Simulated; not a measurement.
OH on the 1x1 (100) surface of fcc Cu, one in a 2x2 cell, energies for each (26.4 Å²). Energies are against H2O(g) − ½ H2(g), without zero-point or thermal terms; each row is named by its start.

The numbers are results of PBE (plane waves to 420 eV, PAW), not measurements.

Set-up: 18 atoms, 5.3 Å thick at the start under the adsorbate (thin: gaps and levels are the slab's own); mesh 6x6x1; 0.1 eV smearing; dipole correction on; 8 atoms held, the rest relaxed; each run with such symmetry as its start has; spin-polarised, no spin-orbit, no U, no dispersion correction.

A negative adsorption energy means that the adsorbate is more stable on the surface than in its reference. Heights count from the host atoms within 0.3 Å of the top one.

```json
[
 {"starting site": "top Cu", "E_ads (eV)": "0.17", "height (Å)": "1.48", "nearest host atom (Å)": "Cu 1.94", "bonded to": "2 Cu", "Δ work function (eV)": "-0.92", "lateral drift (Å)": "1.3", "moment (μB)": "0.0"},
 {"starting site": "hollow Cu-Cu-Cu-Cu over Cu at depth 1.8 Å", "E_ads (eV)": "0.05", "height (Å)": "1.18", "nearest host atom (Å)": "Cu 2.18", "bonded to": "4 Cu", "Δ work function (eV)": "-1.24", "lateral drift (Å)": "0.0", "moment (μB)": "0.0"},
 {"starting site": "bridge Cu-Cu (span 2.6 Å)", "E_ads (eV)": "0.01", "height (Å)": "1.54", "nearest host atom (Å)": "Cu 1.96", "bonded to": "2 Cu", "Δ work function (eV)": "-0.15", "lateral drift (Å)": "0.1", "moment (μB)": "0.0"}
]
```
